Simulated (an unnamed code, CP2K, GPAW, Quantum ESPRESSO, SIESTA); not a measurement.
## Code comparison for Os (P1, 4 atoms in the cell)

Self-consistent single point, at a second geometry (atoms moved at random). First geometry:

```yaml
crystal:
  lattice:
    - [2.75459, 0.00000, 0.00000]
    - [-1.37729, 2.38555, 0.00000]
    - [0.00000, 0.00000, 8.86291]
  atoms:
    - { symbol: Os, position: [0.00000, 0.00000, 0.00000] }
    - { symbol: Os, position: [0.00000, 0.00000, 0.50000] }
    - { symbol: Os, position: [0.33333, 0.66667, 0.25000] }
    - { symbol: Os, position: [0.66667, 0.33333, 0.75000] }
```

Second geometry:
```
Os
1.0
    2.75459     0.00000     0.00000
   -1.37729     2.38555     0.00000
    0.00000     0.00000     8.86291
Os
4
Direct
  0.99266   0.99263   0.99912
  0.00500   0.99706   0.50259
  0.31692   0.67248   0.24943
  0.68542   0.33782   0.74886
```

Shared settings, as the unnamed code writes them: kpoints.mp_grid.grid = 9 9 3; scf.occupations.method = gaussian; scf.occupations.width = 0.1 eV. Potentials and cutoffs stand in the table.

```tsv
code	model	ΔF from the first geometry (meV/atom)	pressure (GPa)	largest force (eV/Å)	cutoff
GPAW	PBE, GPAW PAW datasets PBE (gpaw-data 1.0.1)	8.1	-7.89	0.481	550 eV
CP2K	PBE, GPW, DZVP-MOLOPT-PBE-GTH basis, GTH-PBE potentials (POTENTIAL_UZH)	8.2	-7.45	0.488	grid 500 Ry
Quantum ESPRESSO	PBE, SSSP 1.1.2 efficiency (PBE) pseudopotentials	8.2	-6.11	0.487	40 Ry
unnamed code	PBE, default PAW files	8.2	-5.88	0.487	default
SIESTA	GGA PBE, numerical atomic orbitals DZP, PseudoDojo PBE standard norm-conserving potentials (rewritten from UPF to PSML)	8.9	-3.45	0.538	grid 400 Ry
```

Size of the force on each atom (eV/Å): Sizes of forces hide their directions.

```csv
code,Os1,Os2,Os3,Os4
GPAW,0.188,0.406,0.481,0.481
CP2K,0.188,0.416,0.484,0.488
Quantum ESPRESSO,0.189,0.416,0.485,0.487
unnamed code,0.189,0.416,0.485,0.487
SIESTA,0.197,0.524,0.519,0.538
```

On the unnamed code's run: spin-orbit coupling is off. Spin polarisation is off.

The spread over the programs that give each value: ΔF from the first geometry within 0.8 meV/atom; pressure within 4.44 GPa; largest force within 0.057 eV/Å.

CP2K and SIESTA use small atom-centred bases, whose incompleteness enters pressures, forces and empty levels differently from a plane-wave cutoff. The unnamed code's pressure is given at a fixed set of plane waves, as the other plane-wave codes print theirs; with its correction for the finite basis it is -5.80 GPa. In the pressure, GPAW (by 1.78), CP2K (by 1.34) and SIESTA (by 2.66) lie more than 1 GPa from the median of the plane-wave programs. In the force vectors, SIESTA (by 0.112) lies more than 0.08 eV/Å from the median of the plane-wave programs.

The starting cell was generated: these elements placed on a structure prototype, without a prior relaxation; it need not be a known phase or ordering of this composition. Its lattice was rescaled by a random factor within 2.5 % of one. For this run, on top of that: atoms moved at random.

Keys are those of the unnamed code.
